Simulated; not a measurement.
## Effect of pressure 1.8 GPa on KNbO3

Take KNbO₃ (space group P4mm, No. 99; a = 3.992 Å, c = 4.229 Å) as the base.

The change: a hydrostatic pressure of 1.8 GPa.

Computed with PBE, no SOC, earlier PAW set. k-mesh 8×8×8 (Γ-centred); smearing 0.05 eV (Fermi–Dirac).

- Volume per atom: 13.19 Å³ (base 13.48 Å³)
- Density: 4.53 g/cm³ (base 4.44 g/cm³)
- Lattice parameter a: 3.988 Å (base 3.992 Å)
- c/a ratio: 1.040 (base 1.059)
- Shortest interatomic distance: 1.846 Å (base 1.832 Å)
- Enthalpy H = E + PV relative to the base's energy: +0.15 eV/atom
- Band gap: 1.61 eV (base 1.60 eV)
- Gap character: indirect, A → Γ (base indirect, A → Γ)
- Smallest direct gap: 2.48 eV (base 2.48 eV)
- Mean gap deformation potential ΔEg/Δln V: -0.2 eV
- Width of the top valence band: 1.39 eV (base 1.50 eV)

Final structure:

```
CELL_PARAMETERS angstrom
      3.98794     0.00000     0.00000
      0.00000     3.98794     0.00000
      0.00000     0.00000     4.14568
ATOMIC_POSITIONS crystal
  Nb 0.50000 0.50000 0.45418
  K  0.00000 0.00000 0.93674
  O  0.50000 0.50000 0.89949
  O  0.50000 0.00000 0.40780
  O  0.00000 0.50000 0.40780
```

Load acts through the strain it causes; cell and atoms are relaxed under it. No phonon test of stability was made. This is not the structure that KNbO3 has at room temperature and ambient pressure.
